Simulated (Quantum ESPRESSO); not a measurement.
A short convergence ladder for MoSi₂ (I4/mmm, 3 atoms in the cell)

```yaml
crystal:
  lattice:
    - [-1.59698, 1.59698, 3.90537]
    - [1.59698, -1.59698, 3.90537]
    - [1.59698, 1.59698, -3.90537]
  atoms:
    - { symbol: Si, position: [0.66500, 0.66500, 0.00000] }
    - { symbol: Si, position: [0.33500, 0.33500, 0.00000] }
    - { symbol: Mo, position: [0.00000, 0.00000, 0.00000] }
```

Base method: PBE, GBRV 1.5 ultrasoft (PBE) pseudopotentials (plane waves; Quantum ESPRESSO).

Base settings: ecutwfc = 40 Ry; ecutrho = 320 Ry; occupations = smearing; smearing = gaussian; degauss = 0.0073499 Ry; potentials = {Si: si_pbe_v1.uspp.F.UPF, Mo: mo_pbe_v1.uspp.F.UPF}; K_POINTS = automatic 7 7 7 0 0 0; conv_thr = 1e-10 Ry; mixing_beta = 0.7.

Core times come from one kind of shared machine, to one figure; runs under 30 s give none.

**The force threshold of a relaxation**

On MoSi2 (I4mm, 3 atoms in the cell): one atom moved by 0.15 angstrom.

In this ladder: calculation = relax; tprnfor = default; tstress = default.

The mesh stays at the base's, so the ladder's end is converged at best in this setting alone.

Only quantities that move along the ladder and can be compared are tabulated.

| forc_conv_thr | largest force left (eV/Å) | relaxation steps | core time / last (rough) |
|---|---|---|---|
| 0.0078 Ry/bohr | 0.0094 | 4 | 0.6 |
| 0.0019 Ry/bohr | 0.0094 | 4 | 0.5 |
| 0.00078 Ry/bohr | 0.0094 | 4 | 0.8 |
| 3.9e-05 Ry/bohr | 0.0000 | 6 | 1 |

Coarsest forc_conv_thr that holds the largest force left within 0.005 eV/Å: 3.9e-05 Ry/bohr, the only one of the four that does. The three looser thresholds stop after the same 4 steps with 0.0094 eV/Å left, so the differences between their core times are timing noise.

On the base run: the starting cell has typed, rounded lattice constants, without a prior relaxation at this level. Its lattice was rescaled by up to half a per cent. Spin polarisation is off. In the base run, with a pressure of about 5 GPa the cell is away from its equilibrium volume at this level.
